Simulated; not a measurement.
Starting structure for O2 on monolayer 1H MoS2, one in a 3x3 cell, started at the site 'hollow S-S-S'.

Host crystal: monolayer 1H MoS2, with a band gap (PBE, scalar-relativistic without spin-orbit coupling).

```yaml
crystal:
  lattice:
    - [9.55396, 0.00000, 0.00000]
    - [-4.77698, 8.27397, 0.00000]
    - [0.00000, 0.00000, 22.50000]
  atoms:
    - { symbol: Mo, position: [0.11111, 0.22222, 0.50000] }
    - { symbol: Mo, position: [0.11111, 0.55556, 0.50000] }
    - { symbol: Mo, position: [0.11111, 0.88889, 0.50000] }
    - { symbol: Mo, position: [0.44444, 0.22222, 0.50000] }
    - { symbol: Mo, position: [0.44444, 0.55556, 0.50000] }
    - { symbol: Mo, position: [0.44444, 0.88889, 0.50000] }
    - { symbol: Mo, position: [0.77778, 0.22222, 0.50000] }
    - { symbol: Mo, position: [0.77778, 0.55556, 0.50000] }
    - { symbol: Mo, position: [0.77778, 0.88889, 0.50000] }
    - { symbol: S, position: [0.22222, 0.11111, 0.56945] }
    - { symbol: S, position: [0.22222, 0.44444, 0.56945] }
    - { symbol: S, position: [0.22222, 0.77778, 0.56945] }
    - { symbol: S, position: [0.55556, 0.11111, 0.56945] }
    - { symbol: S, position: [0.55556, 0.44444, 0.56945] }
    - { symbol: S, position: [0.55556, 0.77778, 0.56945] }
    - { symbol: S, position: [0.88889, 0.11111, 0.56945] }
    - { symbol: S, position: [0.88889, 0.44444, 0.56945] }
    - { symbol: S, position: [0.88889, 0.77778, 0.56945] }
    - { symbol: S, position: [0.22222, 0.11111, 0.43055] }
    - { symbol: S, position: [0.22222, 0.44444, 0.43055] }
    - { symbol: S, position: [0.22222, 0.77778, 0.43055] }
    - { symbol: S, position: [0.55556, 0.11111, 0.43055] }
    - { symbol: S, position: [0.55556, 0.44444, 0.43055] }
    - { symbol: S, position: [0.55556, 0.77778, 0.43055] }
    - { symbol: S, position: [0.88889, 0.11111, 0.43055] }
    - { symbol: S, position: [0.88889, 0.44444, 0.43055] }
    - { symbol: S, position: [0.88889, 0.77778, 0.43055] }
    - { symbol: O, position: [0.00000, 0.00000, 0.61745] }
    - { symbol: O, position: [0.07850, 0.00000, 0.66190] }
```

Level of theory: PBE with D3(BJ) dispersion (plane waves to 420 eV, PAW).

Slab: 29 atoms; k 2x2x1, smearing 0.01 eV, dipole-corrected; 1 atoms held, the rest relaxed; no symmetry held; spin-polarised from one start with parallel moments (other orders not tried), no spin-orbit, no U. Held atoms (counted from 1): 5.

Q: Which atoms move most when this structure relaxes, how far, and what energy is gained?

A: the energy falls by 2.82 eV. The run ends with a moment of 2.0 μB a cell. At the end no host atom lies within bonding distance. In D3-corrected PBE it is, or lies within 0.03 eV of, the lowest of the starts that converged. Moves over a fifth of the largest (Å, atoms counted from 1):

```json
[
 {"atom": "O28", "Δx": "-0.02", "Δy": "-0.11", "Δz": "2.04"},
 {"atom": "O29", "Δx": "0.36", "Δy": "-0.57", "Δz": "1.15"}
]
```

Path of the relaxation:

```tsv
step	E − E_final (eV)	largest force component (eV/Å)
1	2.819	3.651
4	0.689	1.002
7	0.141	0.483
10	0.008	0.130
17	0.001	0.053
20	0.000	0.002
25	0.000	0.070
28	0.000	0.019
```
